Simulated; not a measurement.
Worked example: zone-centre phonon calculation of ZnTe (F-43m, 2 atoms in the cell).

Level of theory: PBE, PAW files (plane waves).

```xyz
2
Lattice="0.0000 2.9798 2.9798 2.9798 0.0000 2.9798 2.9798 2.9798 0.0000" Properties=species:S:1:pos:R:3 pbc="T T T"
Zn     2.9798     2.9798     2.9798
Te     1.4899     1.4899     1.4899
```

Reference input (self-consistent single point, DFT, PBE, plane waves, PAW files): basis.ecutwfc = 420 eV; kpoints.mp_grid.grid = 7 7 7; hamiltonian.xc = pbe; hamiltonian.pseudopotentials = {kind: paw} (an earlier, softer set of the program's PAW files); scf.occupations.method = gaussian; scf.occupations.width = 0.05 eV. This run's input differs from it in these lines:

Input:
```diff
@@ -16,7 +16,7 @@
 scf:
-  occupations: { method: gaussian, width: 0.05 eV }
-output:
-  forces: true
-  eigenvalues: true
-  stress: true
+  occupations: { method: fixed }
+phonons:
+  method: dfpt
+  dielectric: true
+  rigid_motions: translations
```

Log, with long lists cut:

```
SCF iter   1: F=—  HF=-10299.928896 eV  |F-HF|=—  |Δ(HF+E_count)|=         —  Δρ=2.73e-2  dr2=2.24e-1  ethr=3.10e-3  ⟨swp⟩=5.0  Hψ=5652  notcnv=0  defer=110
all-band conjugate gradients solve this SCF's bands
preconditioner: auto → none
SCF iter   2: F=—  HF=-10299.917353 eV  |F-HF|=—  |Δ(HF+E_count)|=   1.15e-2  Δρ=1.12e-2  dr2=4.83e-2  ethr=7.99e-4  ⟨swp⟩=2.0  Hψ=2293  notcnv=0  defer=118
   [... lines left out ...]
SCF iter   6: F=—  HF=-10299.916542 eV  |F-HF|=—  |Δ(HF+E_count)|=   8.82e-6  Δρ=3.38e-5  dr2=3.54e-7  ethr=5.94e-8  ⟨swp⟩=2.6  Hψ=1961  notcnv=0  defer=104
SCF iter   7: F=—  HF=-10299.916540 eV  |F-HF|=—  |Δ(HF+E_count)|=   1.44e-6  Δρ=7.13e-6  dr2=1.60e-8  ethr=1.26e-9  ⟨swp⟩=2.0  Hψ=2048  notcnv=0  defer=65
SCF iter   8: F=—  HF=-10299.916540 eV  |F-HF|=—  |Δ(HF+E_count)|=   6.38e-9  Δρ=1.23e-6  dr2=9.38e-10  ethr=5.70e-11  ⟨swp⟩=2.0  Hψ=2048  notcnv=0  defer=66
SCF iter   9: F=-10299.916540 eV  HF=-10299.916540 eV  |F-HF|=1.46e-11  |Δ(HF+E_count)|=  2.04e-10  Δρ=3.84e-7  dr2=4.41e-11  ethr=1.00e-12  ⟨swp⟩=10.7  Hψ=8181  notcnv=0
SCF 1 converged in 9 iterations: F = -10299.916540 eV  dr2 = 4.41e-11
DFPT response loops at Γ: preconditioner auto → none (the input reference at scf.mixing.eps_inf says where Resta's filter doesn't serve); β = 0.50 …
── the response to a field inside a basis, on 10×10×10 k-points: an SCF that follows is theirs, and a resumed run solves both again ──
Crystal: 2 atoms, lattice volume = 52.918 Å³
Bands: 15, of which v1, the nominal top of the filled ones, is band 14 counted from 1 (13 counted from 0)
k-points: 110
Initial density: handed on by an earlier stage of this run
Initial wavefunctions: pseudopotential atomic-orbital guess (no wavefunctions were taken with the density)
Eigensolver: Dense (110 Hₖ)
   [... lines left out ...]
WARN: field response: ε∞ stands inside a basis, on 10×10×10 points …
Free energy (F): -10299.916540 eV
Fermi energy:    7.977224 eV
   [... lines left out ...]
        221.73      1             1.8436
  optical modes at Γ + LO–TO along q̂ = [0.0000, 1.0000, 0.0000]:
      ω (cm⁻¹)  modes    IR ((D/Å)²/amu)
        201.62      2             3.6873
        221.73      1             1.8436
  optical modes at Γ + LO–TO along q̂ = [0.0000, 0.0000, 1.0000]:
      ω (cm⁻¹)  modes    IR ((D/Å)²/amu)
        201.62      2             3.6873
        221.73      1             1.8436
```

The run's two self-consistent calculations (the ground state and the one for the field response) took 14 iterations in all. 

Summary of the result:
- Free energy E − TS (on the zero of these files) = -10299.9165 eV
- Top of the valence band (on the code's own zero) = 7.98 eV
- Gap on the k-point mesh = 1.59 eV
- Zone-centre frequencies (cm⁻¹; negative means imaginary) = 0, 0, 0, 202, 202, 202
- ε∞, from the field response on 10×10×10 k-points (xx, yy, zz) = 8.73, 8.73, 8.73
- Born charges, from the same field response (mean of the diagonal, e) = Zn 1.86, Te -1.86

The starting cell comes from a database of computed structures (which also holds hypothetical and non-ambient phases and stackings), without a prior relaxation at this level. Its lattice was rescaled by a random factor within 2.5 % of one, and the cell is compressed at this level (about 6.1 GPa), so the gap and frequencies aren't those of the equilibrium crystal. Spin-orbit coupling is off. The frequencies listed for the zone centre hold no LO-TO term.

Cost on one core of a shared machine: roughly 3 min.
